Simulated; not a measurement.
Consider MnO in the rock salt structure (space group Fm-3m, No. 225; a = 4.477 Å; ferromagnetic).

Level of theory: plane-wave PAW DFT at the PBEsol+U (U_eff on d states: Mn 3.90 eV) level (unnamed code 420 eV), without spin-orbit coupling.

Before the change:

The band gap is zero and the magnetic state is ferromagnetic.

Modification: the moments start antiparallel in the pattern ↑↓ in a 4-atom cell (cell doubled with q = (0, 1/2, 1/2) in the reciprocal basis of the base), and the cell is relaxed again.

Starting cell:

```
MnO
1.0
    0.00000    -2.23848    -2.23848
    0.00000    -2.23848     2.23848
   -4.47697     0.00000     0.00000
O Mn
2 2
Cartesian
  0.00000   0.00000   0.00000
 -2.23848  -2.23848   0.00000
 -2.23848  -2.23848   2.23848
  0.00000  -2.23848   0.00000
```

Signs of the starting moments, in the order of the atoms: 0 0 + −.

What does the calculation give for the band gap after the change?

The band gap becomes 0.48 eV (base: zero).

Predict the new gap character.

The gap character (in this cell's own zone, which can be folded) comes out as indirect, R → Γ.

The antiparallel order holds through the relaxation. Its ferromagnetic planes alternate along a cube axis (type I), whereas those of real MnO at low temperature alternate along a body diagonal (type II), which this cell can't hold. The gap and its character belong to the type-I order. No phonon test of stability was made. In its common phase, real MnO is an antiferromagnetic insulator at low temperature. The U values are a database's picks, fitted on other projectors than the ortho-atomic ones used here. k-point labels follow each cell's own Brillouin zone.
